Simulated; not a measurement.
A stack in vacuum: In-slab (√3×√3) on WSe2 (√3×√3), started at parallel, shifted by (1/3,2/3) (WSe2 trigonal-prismatic (1H); the In-slab a model of four hexagonal close-packed planes, whereas bulk indium is tetragonal; the planes next to the gap being Se below and In above, with those In atoms over W; layers strained to one cell); the local minimum reached from a spacing of 2.9 Å, and another start can end elsewhere.

Computed with PBE+D3(BJ) (plane waves to 420 eV, PAW). Spin–orbit coupling is left out; with elements this heavy it can move edges by tenths of an eV. Its k-point mesh 9×9×1, Fermi–Dirac width 0.05 eV. A dipole correction is on.

Question: Predict its spacing, binding and band alignment.

Answer: gap between facing atomic planes: 3.08 Å
step of the vacuum level across the stack (top less bottom): -0.32 eV
in-plane strain of In-slab against the same thin slab relaxed alone: -0.8 %
interaction energy of the frozen layers: -36.9 meV/Å²
interaction energy without the D3 term at this geometry: -1.1 meV/Å²
work functions of the lower and upper faces: 3.98 and 3.66 eV
electron and hole barriers of WSe2, by shifting the isolated sheet's edges rigidly with the potential inside it: 0.55 and 1.09 eV
work function of the free In-slab face: 3.74 eV
electron barrier by the Schottky–Mott rule, from the layers frozen as in the stack: 0.34 eV
